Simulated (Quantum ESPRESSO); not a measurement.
# Input and output of a self-consistent single point for Be (P-1, 2 atoms in the cell) (Quantum ESPRESSO)

Method: LDA (PZ), PSlibrary ultrasoft (LDA) pseudopotentials (plane waves; Quantum ESPRESSO 7.5).

Input as run:

```fortran
&CONTROL
 calculation = 'scf'
 outdir = './out'
 pseudo_dir = './'
 tprnfor = .true.
 tstress = .true.
/
&SYSTEM
 ibrav = 0
 nat = 2
 ntyp = 1
 ecutwfc = 40
 ecutrho = 240
 occupations = 'smearing'
 smearing = 'methfessel-paxton'
 degauss = 0.019992
/
&ELECTRONS
 conv_thr = 1.0d-10
 mixing_beta = 0.7
/
ATOMIC_SPECIES
Be     9.0122  Be.pz-n-rrkjus_psl.1.0.0.UPF
ATOMIC_POSITIONS {angstrom}
Be   -0.036816264    1.268507640    2.672958593
Be    1.169206264    0.692849360    0.901141407
K_POINTS {automatic}
17 17 9  0 0 0
CELL_PARAMETERS {angstrom}
   2.264780000     0.000000000     0.000000000
  -1.132390000     1.961357000     0.000000000
   0.000000000     0.000000000     3.574100000
```

The program printed (abridged):

```
     Message from routine setup:
     using ibrav=0 with symmetry is DISCOURAGED, use correct ibrav instead
     G-vector sticks info
     --------------------
     sticks:   dense  smooth     PW     G-vecs:    dense   smooth      PW
     Sum         301     199     61                 6705     3681     711

     bravais-lattice index     =            0
     lattice parameter (alat)  =       4.2798  a.u.
     unit-cell volume          =     107.1386 (a.u.)^3
     number of atoms/cell      =            2
     number of atomic types    =            1
     number of electrons       =         4.00
     number of Kohn-Sham states=            6
     kinetic-energy cutoff     =      40.0000  Ry
     charge density cutoff     =     240.0000  Ry
     scf convergence threshold =      1.0E-10
     mixing beta               =       0.7000
     number of iterations used =            8  plain     mixing
     Exchange-correlation= LDA
                           (   1   1   0   0   0   0   0)

     crystal axes: (cart. coord. in units of alat)
               a(1) = (   1.000000   0.000000   0.000000 )
               a(2) = (  -0.500000   0.866025   0.000000 )
               a(3) = (   0.000000   0.000000   1.578122 )

     reciprocal axes: (cart. coord. in units 2 pi/alat)
               b(1) = (  1.000000  0.577350 -0.000000 )
               b(2) = (  0.000000  1.154701  0.000000 )
               b(3) = (  0.000000 -0.000000  0.633664 )

     ./Be.pz-n-rrkjus_psl.1.0.0.UPF
     Pseudo is Ultrasoft + core correction, Zval =  2.0
     Using radial grid of 1041 points,  4 beta functions with:
     Q(r) pseudized with 0 coefficients

     atomic species   valence    mass     pseudopotential
     Be                2.00     9.01220     Be( 1.00)

      2 Sym. Ops., with inversion, found

   Cartesian axes

     site n.     atom                  positions (alat units)
         1        Be     tau(   1) = (  -0.0162560   0.5601019   1.1802288  )
         2        Be     tau(   2) = (   0.5162560   0.3059235   0.3978936  )

     number of k points=  1301  Methfessel-Paxton smearing, width (Ry)=  0.0200

     Number of k-points >= 100: set verbosity='high' to print them.

     Dense  grid:     6705 G-vectors     FFT dimensions: (  24,  24,  36)

     Smooth grid:     3681 G-vectors     FFT dimensions: (  18,  18,  27)

     Initial potential from superposition of free atoms

     starting charge       3.9997, renormalised to       4.0000

     Self-consistent Calculation

     iteration #  1     ecut=    40.00 Ry     beta= 0.70
     Davidson diagonalization with overlap
     ethr =  1.00E-02,  avg # of iterations =  4.1

     Threshold (ethr) on eigenvalues was too large:
     Diagonalizing with lowered threshold

     Davidson diagonalization with overlap
     c_bands:  1 eigenvalues not converged
     c_bands:  1 eigenvalues not converged
     c_bands:  1 eigenvalues not converged
     c_bands:  1 eigenvalues not converged
     c_bands:  1 eigenvalues not converged
     c_bands:  1 eigenvalues not converged
     c_bands:  1 eigenvalues not converged
     c_bands:  1 eigenvalues not converged
     ethr =  4.02E-05,  avg # of iterations =  8.1

     total energy              =      -5.37323546 Ry
     estimated scf accuracy    <       0.00222377 Ry

     iteration #  2     ecut=    40.00 Ry     beta= 0.70
     Davidson diagonalization with overlap
     ethr =  5.56E-05,  avg # of iterations =  1.0

     total energy              =      -5.37329108 Ry
     estimated scf accuracy    <       0.00016656 Ry

     iteration #  3     ecut=    40.00 Ry     beta= 0.70
     Davidson diagonalization with overlap
     c_bands:  1 eigenvalues not converged
     c_bands:  1 eigenvalues not converged
     c_bands:  1 eigenvalues not converged
     c_bands:  1 eigenvalues not converged
     c_bands:  1 eigenvalues not converged
     c_bands:  1 eigenvalues not converged
     c_bands:  1 eigenvalues not converged
     c_bands:  1 eigenvalues not converged
     c_bands:  1 eigenvalues not converged
     c_bands:  1 eigenvalues not converged
     c_bands:  1 eigenvalues not converged
     c_bands:  1 eigenvalues not converged
     ethr =  4.16E-06,  avg # of iterations =  5.1

     total energy              =      -5.37331778 Ry
     estimated scf accuracy    <       0.00001195 Ry

   [... 3 blocks of this kind left out ...]

     iteration #  7     ecut=    40.00 Ry     beta= 0.70
     Davidson diagonalization with overlap
     ethr =  1.65E-10,  avg # of iterations =  2.8

     total energy              =      -5.37332591 Ry
     estimated scf accuracy    <       0.00000001 Ry

     iteration #  8     ecut=    40.00 Ry     beta= 0.70
     Davidson diagonalization with overlap
     ethr =  1.65E-10,  avg # of iterations =  1.0

     End of self-consistent calculation

     Number of k-points >= 100: set verbosity='high' to print the bands.

     the Fermi energy is     7.8869 ev

!    total energy              =      -5.37332591 Ry
     estimated scf accuracy    <          8.9E-12 Ry
     smearing contrib. (-TS)   =      -0.00000641 Ry
     internal energy E=F+TS    =      -5.37331949 Ry

     The total energy is F=E-TS. E is the sum of the following terms:
     one-electron contribution =       4.03895174 Ry
     hartree contribution      =       0.00434980 Ry
     xc contribution           =      -3.28987634 Ry
     ewald contribution        =      -6.12674470 Ry

     convergence has been achieved in   8 iterations

     Forces acting on atoms (cartesian axes, Ry/au):

     atom    1 type  1   force =     0.01164172    0.01041234    0.00446747
     atom    2 type  1   force =    -0.01164172   -0.01041234   -0.00446747

     Total force =     0.022974     Total SCF correction =     0.000001

          total   stress  (Ry/bohr**3)                   (kbar)     P=      -48.44
  -0.00016671   0.00012102   0.00001210          -24.52       17.80        1.78
   0.00012102  -0.00044185   0.00001086           17.80      -65.00        1.60
   0.00001210   0.00001086  -0.00037924            1.78        1.60      -55.79

   JOB DONE.
```

The run converged in 8 iterations.

The starting cell comes from a database of computed structures (which also holds hypothetical and non-ambient phases and stackings), without a prior relaxation at this level. Its atoms were displaced at random from the sites of space group no. 194. With a pressure of about -5 GPa the cell is away from its equilibrium volume at this level.
